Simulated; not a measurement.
Starting structure for a constructed model of the (110) surface of bcc Ta, a layer of Os in place of the second plane (bottom of the slab: a bare face, its two planes held).

```xyz
6
Lattice="2.8744 0.0000 0.0000 -0.9581 2.7100 0.0000 0.0000 0.0000 27.5000" Properties=species:S:1:pos:R:3 pbc="T T T"
Ta     0.9581     1.3550     8.0387
Ta     0.0000     0.0000    10.3856
Ta     0.9581     1.3550    12.7325
Ta     0.0000     0.0000    15.0795
Os     0.9581     1.3550    17.2704
Ta     0.0000     0.0000    19.4613
```

These are PBE (plane waves to 420 eV, PAW) values and carry that method's errors.

Slab: 6 atoms, 11.4 Å thick at the start; k 14x14x1, smearing 0.1 eV, dipole-corrected; 2 atoms held, the rest relaxed; start symmetry kept, larger cells not searched; no spin, no spin-orbit, no U. Held atoms (counted from 1): 1, 2.

Problem. Which atoms move most when this structure relaxes, how far, and what energy is gained?

Solution. the energy falls by 0.12 eV. In PBE it lies 0.23 eV a 1x1 cell over the lowest computed structure of the same composition (a layer of Os in place of the third plane). Moves over a fifth of the largest (Å, atoms counted from 1):

| atom | Δx | Δy | Δz |
|---|---|---|---|
| Ta6 | 0.00 | 0.00 | -0.25 |
| Os5 | 0.00 | 0.00 | -0.09 |

Path of the relaxation:

| step | E − E_final (eV) | largest force component (eV/Å) |
|---|---|---|
| 1 | 0.117 | 1.117 |
| 2 | 0.041 | 0.606 |
| 3 | 0.009 | 0.269 |
| 4 | 0.000 | 0.039 |
| 5 | 0.000 | 0.003 |
